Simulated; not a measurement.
B vacancy + P on the B site in zinc-blende BP: one set of geometries, relaxed with PBE, evaluated (PAW, plane waves to 420 eV, 500 eV under r2SCAN) with PBE, r2SCAN.

Details: 64-site cell; 2×2×2 shifted k-points; start: the B site; B 3.22 Å away; charged states image-corrected; finite-size errors of tenths of an eV; relaxed from one start, so a lower configuration may exist; flagged in the runs: a strain field that reaches the edge of the cell.

| quantity | PBE | r2SCAN |
|---|---|---|
| host gap (eV) | 1.25 | 1.42 |
| ε(+1/0) above the VBM (eV) | 0.28 | not settled |
| ε(0/−1) above the VBM (eV) | 0.75 | 0.87 |
| neutral formation energy against alpha boron, black phosphorus (eV) | 5.51 | 5.95 |
| largest moment on one atom at charge 0 (μB) | 0.08 | 0.09 |
| largest moment on one atom at charge −1 (μB) | 0.00 | 0.00 |

PBE narrows the gap by 0.17 eV against r2SCAN, the highest level run, and puts ε(0/−1), the one level settled under both, 0.12 eV closer to the valence-band maximum.

The program is a code for electronic structure.
